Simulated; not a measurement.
**(MgSe)n/(LiBr)m (001) superlattices, rock salt type**

Atoms and period relaxed at a fixed in-plane lattice; gaps on the mesh and listed points. Materials are held in the type named, stable or not.

The numbers are results of PBE (plane waves to 420 eV, PAW), not measurements. Spin–orbit coupling is left out; PBE gaps are too small against experiment.

```tsv
n/m	in-plane lattice	period (Å)	PBE gap (eV)
(1) 6/6	BaO	32.88	1.96
(2) 8/4	BaO	32.89	1.85
(3) 10/2	BaO	32.91	1.79
(4) 5/9	MgSe	38.65	2.06
(5) 6/6	MgSe	33.16	2.06
(6) 6/10	MgSe	44.19	2.06
```
